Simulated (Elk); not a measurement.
**Convergence study of the basis cutoff for zinc-blende AlN (not the stable wurtzite phase; R3m because one atom is displaced, 2 atoms in the cell)**

```xyz
2
Lattice="0.0000 2.2010 2.2010 2.2010 0.0000 2.2010 2.2010 2.2010 0.0000" Properties=species:S:1:pos:R:3 pbc="T T T"
Al     0.0289     0.0289     0.0289
N      1.1005     1.1005     1.1005
```

Method: PBEsol, all-electron FP-LAPW, Elk's shipped species files, APW+lo basis with extra local orbitals (Elk).

Base settings: xctype = 22; rgkmax = 8; swidth = 0.00183747 Ha; ngridk = 4 4 4; gmaxvr = 16 1/bohr; nxlo = 2; lorbcnd = true; rmtscf = 0.82; lmaxi = 3; maxscl = 100.

The second cell is the first with its lattice scaled by 0.98.

The mesh stays at the base's, so the ladder's end is converged at best in this setting alone.

Only quantities that move along the ladder and can be compared are tabulated; the gap is left out on so coarse a mesh.

The starting cell has typed, rounded lattice constants, without a prior relaxation at this level. Its lattice was rescaled by up to half a per cent. One atom was moved a little off its site on purpose. Values depend on the basis (sphere radii, cutoffs, local orbitals), which need not be converged.

Steps (rgkmax): 4.73; 5.06; 5.37; 5.66; 5.93; 6.2; 6.69; 7.16; 7.59; 8; 8.39; 8.76; 9.3; 9.8.

Problem. What is the coarsest rgkmax that holds the free energy within 5 meV/atom of the last step, with all finer ones?

Solution. 8.39; the step before is off by 6.3 meV/atom.

Problem. What is the coarsest rgkmax that holds the energy of the compressed cell less the first within 2 meV/atom of the last step, with all finer ones?

Solution. 6.69; the step before is off by 4.8 meV/atom.

```tsv
rgkmax	free energy less the last step's (meV/atom)	energy of the compressed cell less the first (meV/atom)
4.73	1108.20	-13.04
5.06	710.85	21.43
5.37	441.32	58.46
5.66	299.11	15.75
5.93	190.76	21.02
6.2	125.10	19.06
6.69	60.38	14.30
7.16	28.34	14.74
7.59	13.11	14.77
8	6.33	14.22
8.39	3.23	14.25
8.76	1.83	13.94
9.3	0.80	14.02
9.8	0.00	14.24
```

The energy difference between the two cells stays within 1 meV/atom of the last step's from 6.69 on, the total only from 9.3 on: much of the error is common to both cells and cancels.

Left out of this page: 1 run of the series failed or unconverged.
